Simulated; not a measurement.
Starting geometry of a relaxation of a model of amorphous IGZO (In7Ga9Zn12O35), as a machine-learned potential (CHGNet) left it. It is a model cell: composition and starting density were chosen by hand, and all elements were melted together. Formal charges leave 2 electrons over.

```
CELL_PARAMETERS angstrom
      9.23458     0.00000     0.00000
      0.00000     9.23458     0.00000
      0.00000     0.00000     9.23458
ATOMIC_POSITIONS crystal
  In 0.74277 0.27295 0.16857
  In 0.47606 0.10263 0.39840
  In 0.05392 0.83041 0.58623
  In 0.53220 0.49113 0.34653
  In 0.46971 0.61988 0.69164
  In 0.58784 0.85731 0.05552
  In 0.99380 0.91106 0.20566
  Ga 0.10138 0.22360 0.22695
  Ga 0.37816 0.95512 0.73621
  Ga 0.71572 0.80015 0.49467
  Ga 0.82197 0.34808 0.78019
  Ga 0.58286 0.16816 0.90490
  Ga 0.77931 0.01622 0.69894
  Ga 0.34162 0.28326 0.72035
  Ga 0.32869 0.79424 0.38468
  Ga 0.80102 0.66159 0.19769
  Zn 0.09718 0.55056 0.15805
  Zn 0.11743 0.16848 0.55443
  Zn 0.30991 0.00533 0.11388
  Zn 0.22536 0.48331 0.47421
  Zn 0.93114 0.47414 0.46052
  Zn 0.06869 0.10882 0.86761
  Zn 0.56905 0.52348 0.98376
  Zn 0.82337 0.69535 0.85541
  Zn 0.21636 0.75986 0.92383
  Zn 0.81189 0.17219 0.45729
  Zn 0.34008 0.31980 0.07957
  Zn 0.10642 0.49754 0.77756
  O  0.07104 0.59770 0.57552
  O  0.60289 0.65475 0.18024
  O  0.60630 0.68843 0.86711
  O  0.62981 0.35668 0.84518
  O  0.88147 0.48425 0.24463
  O  0.53058 0.38705 0.13233
  O  0.86026 0.77912 0.35343
  O  0.38554 0.80817 0.58728
  O  0.11679 0.74268 0.10619
  O  0.82942 0.34396 0.58376
  O  0.29250 0.57970 0.83859
  O  0.91379 0.50618 0.86386
  O  0.10040 0.32433 0.40941
  O  0.62730 0.27389 0.37229
  O  0.15212 0.89177 0.38765
  O  0.66963 0.99639 0.49772
  O  0.63303 0.08829 0.08132
  O  0.32524 0.59982 0.32996
  O  0.13726 0.28122 0.74305
  O  0.82868 0.81307 0.67702
  O  0.10672 0.06414 0.07224
  O  0.85281 0.14933 0.84031
  O  0.13689 0.36687 0.08837
  O  0.39983 0.42139 0.58697
  O  0.16430 0.92207 0.77314
  O  0.91078 0.13760 0.26367
  O  0.44802 0.90859 0.26688
  O  0.62509 0.62388 0.51255
  O  0.38201 0.20562 0.90105
  O  0.34261 0.11384 0.59633
  O  0.31024 0.17671 0.24961
  O  0.82451 0.80777 0.05172
  O  0.95043 0.04436 0.57404
  O  0.38682 0.89418 0.94640
  O  0.58616 0.01505 0.77446
```

Method: PBE, scalar-relativistic without spin-orbit coupling (plane waves to 420 eV, PAW). Sampling: the zone centre alone; Fermi-Dirac width 0.02 eV; no spin polarisation. The cell is held.

Neighbours within In-In 3.12 Å, In-Ga 2.90 Å, In-Zn 2.90 Å, In-O 2.82 Å, Ga-Ga 2.68 Å, Ga-Zn 2.68 Å, Ga-O 2.32 Å, Zn-Zn 2.68 Å, Zn-O 2.38 Å, O-O 1.58 Å count as bonded. Two cations that share two anions don't count as bonded, nor two that share one unless they lie closer than In-In 3.04 Å, In-Ga 2.82 Å, In-Zn 2.82 Å, Ga-Ga 2.61 Å, Ga-Zn 2.61 Å, Zn-Zn 2.61 Å.

Question: What does the relaxation do?

Answer: The energy falls by 7 meV/atom in 13 steps, and the largest force component goes from 0.28 to 0.022 eV/Å. Self-consistency was reached. Stress components of up to 5.4 GPa stay. Mean coordination at one set of cut-offs (metal atoms count anions alone where O, N, F or Cl are present): In 5.43 to 5.71, Ga 4.33 to 4.33, Zn 4.00 to 4.08, O 3.57 to 3.66.

Question: How do the atoms move (Å, apart from the cell's own change and a common shift)?

Answer: 
| atom | dx | dy | dz |
|---|---|---|---|
| O32 | 0.61 | -0.09 | 0.75 |
| Zn17 | -0.55 | -0.15 | -0.68 |
| O57 | 0.15 | 0.35 | -0.08 |
| Ga11 | 0.32 | -0.09 | 0.15 |
| O40 | 0.21 | 0.08 | 0.10 |
| Zn28 | 0.12 | 0.12 | -0.15 |
| Zn20 | -0.12 | 0.04 | -0.17 |
| Zn19 | 0.13 | 0.16 | -0.02 |
| O33 | -0.16 | -0.10 | -0.07 |
| O50 | 0.14 | -0.14 | 0.02 |
| O34 | -0.15 | 0.06 | 0.12 |
| O51 | -0.11 | -0.13 | -0.09 |
| O37 | -0.08 | -0.16 | -0.06 |
| Zn27 | -0.10 | 0.16 | -0.02 |
| O63 | 0.01 | 0.16 | -0.08 |
| Zn21 | -0.17 | -0.04 | 0.03 |
| O38 | -0.06 | -0.05 | 0.16 |
| Zn22 | 0.07 | -0.16 | 0.02 |
| Zn23 | -0.04 | 0.04 | 0.16 |
| O45 | -0.15 | -0.01 | 0.04 |
| O56 | 0.11 | -0.08 | 0.07 |
| O49 | 0.10 | -0.10 | 0.01 |
| O30 | -0.03 | 0.07 | 0.11 |
| Ga14 | -0.07 | 0.05 | -0.09 |
| O41 | -0.12 | 0.01 | 0.00 |
| O35 | 0.07 | -0.06 | 0.07 |
| O62 | 0.05 | 0.09 | -0.05 |
| O36 | 0.10 | 0.02 | -0.02 |
| O52 | -0.05 | 0.06 | -0.08 |
| Zn25 | 0.07 | 0.03 | 0.08 |
| In4 | -0.02 | -0.03 | 0.10 |
| O29 | -0.08 | -0.02 | -0.06 |
| O59 | -0.03 | 0.09 | 0.03 |
| O31 | -0.01 | -0.09 | 0.03 |
| O54 | -0.04 | -0.02 | -0.09 |
| O53 | 0.02 | -0.08 | -0.05 |
| In7 | 0.04 | -0.07 | -0.04 |
| O46 | 0.06 | 0.03 | 0.05 |
| Ga16 | -0.03 | 0.00 | 0.08 |
| In1 | -0.06 | 0.00 | -0.06 |
| O61 | 0.00 | -0.01 | -0.08 |
| O39 | 0.06 | 0.02 | 0.04 |
| Zn18 | -0.06 | 0.04 | 0.01 |
| In3 | -0.03 | -0.02 | -0.06 |
| O47 | -0.06 | 0.03 | 0.01 |
| O55 | -0.02 | 0.06 | -0.02 |
| O58 | -0.05 | 0.02 | -0.02 |
| Ga9 | 0.01 | 0.02 | -0.06 |
| O44 | -0.02 | -0.04 | -0.04 |
| O60 | -0.03 | -0.04 | 0.03 |
| Ga12 | 0.03 | 0.05 | 0.02 |
| Zn26 | 0.00 | -0.02 | -0.05 |
| Ga8 | -0.03 | -0.03 | 0.01 |
| O42 | 0.04 | -0.01 | 0.02 |
| Zn24 | -0.03 | -0.03 | 0.02 |
| Ga15 | 0.02 | 0.02 | -0.03 |
| Ga13 | 0.02 | 0.01 | -0.03 |
| O48 | -0.01 | 0.00 | 0.04 |
| In6 | 0.00 | 0.01 | 0.04 |
| Ga10 | 0.01 | -0.03 | 0.02 |
| In2 | -0.01 | 0.03 | 0.00 |
| O43 | 0.02 | 0.01 | -0.02 |
| In5 | 0.02 | 0.00 | -0.01 |
